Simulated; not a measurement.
Subject: the energy of the reaction as written. Reaction: 1/2 cell B → cell A. The sign is products less reactants.

Cell A: a sheet of composition Ge, 1 atom, hexagonal cell of 2.75 Å (6.6 Å²), symmetry P6/mmm, 0.0 Å thick under 16 Å of vacuum, in-plane vectors relaxed; planes from bottom to top: Ge; a model cell; spin state with PBE: run without spin, k-point mesh 18×18×1.
```
Ge
1.0
    2.75245     0.00000     0.00000
   -1.37623     2.38369     0.00000
    0.00000     0.00000    16.00000
Ge
1
Cartesian
  0.00000   0.00000   8.00000
```

Cell B: a sheet of composition Ge2 laid out as a (111) plane of Ge (diamond, Fd-3m), 2 atoms, hexagonal cell of 4.07 Å (14.4 Å²), symmetry P-3m1, 0.7 Å thick under 16 Å of vacuum, in-plane vectors held at the crystal's; planes from bottom to top: Ge × 2; all atoms within 0.5 Å of the crystal's sites, so no reconstruction, which faces of such crystals often take at lower energy; a model cell; spin state with PBE: run without spin, k-point mesh 8×8×1.
```yaml
crystal:
  lattice:
    - [4.07385, 0.00000, 0.00000]
    - [-2.03693, 3.52806, 0.00000]
    - [0.00000, 0.00000, 16.69235]
  atoms:
    - { symbol: Ge, position: [0.33333, 0.66667, 0.52004] }
    - { symbol: Ge, position: [0.66667, 0.33333, 0.47996] }
```

All numbers come from an electronic-structure code, plane waves with PAW, the program's default PAW set, cutoff 420 eV, 500 eV for r2SCAN. The structures are at rest with PBE, within the held lattices; other levels are single points on them. Neutral cells; Fermi-Dirac smearing of at most 0.05 eV in the solids, energies taken to zero width. The lattices are those relaxed with PBE or held as stated, so at other levels the solids can be strained, which adds to the spread. A dispersion term (D3(BJ), or D4 for r2SCAN) was computed beside these levels and is taken off wherever the name lacks it. No zero-point or thermal terms. The cells' k-point meshes differ in density, so the last digit is unsettled. Cell A has symmetry P6/mmm and got no random move, so less symmetric positions, which may lie lower, weren't tried. Cell B has symmetry P-3m1 and got no random move, so less symmetric positions, which may lie lower, weren't tried.

Question: Estimate the value that PBE returns for this input.

Answer: 0.26 eV, for 1/2 cell B → cell A.

Question: How does the value move with the functional?

Answer: 
```csv
Functional,value (eV),less PBE
r2SCAN,0.39,0.13
```

The levels span 0.13 eV, from PBE (0.26) to r2SCAN (0.39).
